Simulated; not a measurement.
## (GaP)9/(GaAs)5 wurtzite (0001) superlattice on GaAs (GaP and GaAs held in this type, which need not be the stable form)

A (0001) superlattice of 9 layers of GaP and 5 of GaAs (both in the wurtzite type), in-plane lattice that of GaAs; the cell holds Ga14P9As5 (GaP and GaAs held in this type, which need not be the stable form). Offsets are the edge of GaAs less that of GaP.

Values marked by level come from PBE (plane waves to 420 eV, PAW); r2SCAN (plane waves to 500 eV, PAW); HSE06 (plane waves to 420 eV, PAW). Geometries and values that name no level are of the first. Spin–orbit coupling is left out; PBE gaps are too small against experiment. Its k-point mesh 9×9×1, Fermi–Dirac width 0.01 eV. HSE06 ran on meshes of its own (6×6×3); its edges and gaps are taken over the mesh and over extra points off it, mostly where PBE has its edges.

| Quantity | Value |
|---|---|
| period | 45.08 Å |
| in-plane lattice vector | 4.050 Å |
| strain of bulk GaP held on this lattice, in plane and along the normal | +4.33 %, then -1.32 % |
| PBE gap of the superlattice over the mesh and listed points off it | 0.18 eV |
| slope of the mean potential energy in GaP | -0.5 MV/cm × e |
| slope of the mean potential energy in GaAs | +0.8 MV/cm × e |
| r2SCAN gap of the superlattice over the mesh and listed points off it | 0.48 eV |
| valence offset, GaAs less GaP (PBE) | +0.39 eV |
| valence offset, GaAs less GaP (HSE06 edges on the PBE line-up) | +0.43 eV |
| conduction offset, GaAs less GaP (HSE06 edges on the PBE line-up) | +0.20 eV |
| alignment (HSE06 edges on the PBE line-up) | type II (staggered) |

```
CELL_PARAMETERS angstrom
      4.04958     0.00000     0.00000
     -2.02479     3.50704     0.00000
      0.00000     0.00000    45.07967
ATOMIC_POSITIONS crystal
  Ga 0.33333 0.66667 0.99776
  P  0.33333 0.66667 0.05099
  Ga 0.66667 0.33333 0.06770
  P  0.66667 0.33333 0.12101
  Ga 0.33333 0.66667 0.13770
  P  0.33333 0.66667 0.19101
  Ga 0.66667 0.33333 0.20770
  P  0.66667 0.33333 0.26101
  Ga 0.33333 0.66667 0.27770
  P  0.33333 0.66667 0.33100
  Ga 0.66667 0.33333 0.34769
  P  0.66667 0.33333 0.40100
  Ga 0.33333 0.66667 0.41769
  P  0.33333 0.66667 0.47099
  Ga 0.66667 0.33333 0.48768
  P  0.66667 0.33333 0.54098
  Ga 0.33333 0.66667 0.55768
  P  0.33333 0.66667 0.61103
  Ga 0.66667 0.33333 0.62760
  As 0.66667 0.33333 0.68302
  Ga 0.33333 0.66667 0.70168
  As 0.33333 0.66667 0.75700
  Ga 0.66667 0.33333 0.77567
  As 0.66667 0.33333 0.83100
  Ga 0.33333 0.66667 0.84967
  As 0.33333 0.66667 0.90499
  Ga 0.66667 0.33333 0.92368
  As 0.66667 0.33333 0.97896
```
